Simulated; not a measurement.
```yaml
crystal:
  lattice:
    - [4.58552, -1.63914, 0.00000]
    - [4.58552, 1.63914, 0.00000]
    - [-3.79485, 0.00000, 6.70469]
  atoms:
    - { symbol: Mo, position: [0.34697, 0.34697, 0.29901] }
    - { symbol: Mo, position: [0.65303, 0.65303, 0.70099] }
    - { symbol: As, position: [0.64577, 0.64577, 0.03181] }
    - { symbol: As, position: [0.35423, 0.35423, 0.96819] }
    - { symbol: As, position: [0.90232, 0.90232, 0.60620] }
    - { symbol: As, position: [0.09768, 0.09768, 0.39380] }
```

No spin polarisation.

Calculations: plane-wave PAW DFT at the PBEsol level (unnamed code 420 eV), scalar-relativistic without spin-orbit coupling. Γ-centred 15×15×7 mesh, Fermi–Dirac width 0.05 eV.

Task: What band gap does the calculation give?

Result: Zero.

Task: Estimate the pressure (mean of the normal stresses, compression positive).

Result: -2.3 GPa.

The cells carry an imposed strain or load. No phonon test of stability was made. All final runs are without spin polarisation. The cell was made from MoAs2 (space group C2/m, No. 12; a cell from a computed database, its experimental status unchecked) by this change: uniaxial strain ε_xx = +1.46 %.
